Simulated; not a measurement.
A geometry from early in the relaxation of Ti on the 1x1 (0001) surface of hcp Ti, one in a 2x2 cell, started at the site 'hollow Ti-Ti-Ti over Ti at depth 2.2 Å'.

```yaml
crystal:
  lattice:
    - [5.87727, 0.00000, 0.00000]
    - [-2.93864, 5.08987, 0.00000]
    - [0.00000, 0.00000, 26.00000]
  atoms:
    - { symbol: Ti, position: [0.33333, 0.16667, 0.36988] }
    - { symbol: Ti, position: [0.33333, 0.66667, 0.36988] }
    - { symbol: Ti, position: [0.83333, 0.16667, 0.36988] }
    - { symbol: Ti, position: [0.83333, 0.66667, 0.36988] }
    - { symbol: Ti, position: [0.16667, 0.33333, 0.45305] }
    - { symbol: Ti, position: [0.16667, 0.83333, 0.45305] }
    - { symbol: Ti, position: [0.66667, 0.33333, 0.45305] }
    - { symbol: Ti, position: [0.66667, 0.83333, 0.45305] }
    - { symbol: Ti, position: [0.33333, 0.16667, 0.54613] }
    - { symbol: Ti, position: [0.33533, 0.66767, 0.54690] }
    - { symbol: Ti, position: [0.83234, 0.16467, 0.54690] }
    - { symbol: Ti, position: [0.83233, 0.66767, 0.54690] }
    - { symbol: Ti, position: [0.16757, 0.33243, 0.63144] }
    - { symbol: Ti, position: [0.16757, 0.83513, 0.63144] }
    - { symbol: Ti, position: [0.66487, 0.33243, 0.63144] }
    - { symbol: Ti, position: [0.66667, 0.83333, 0.63444] }
    - { symbol: Ti, position: [0.33333, 0.16667, 0.73109] }
```

Set-up: 17 atoms, 6.8 Å thick at the start under the adsorbate (thin: gaps and levels are the slab's own); mesh 6x6x1; 0.1 eV smearing; dipole correction on; one frame; symmetry of the start imposed; spin-polarised, no spin-orbit, no U, no dispersion correction.

**Question.** Which of the free atoms feel forces over three tenths of the largest in PBE, and what are they? Held atoms (counted from 1): 1, 2, 3, 4, 5, 6, 7, 8.

**Answer.** 

```tsv
atom	Fx (eV/Å)	Fy	Fz
Ti17	0.00	0.00	-1.95
```
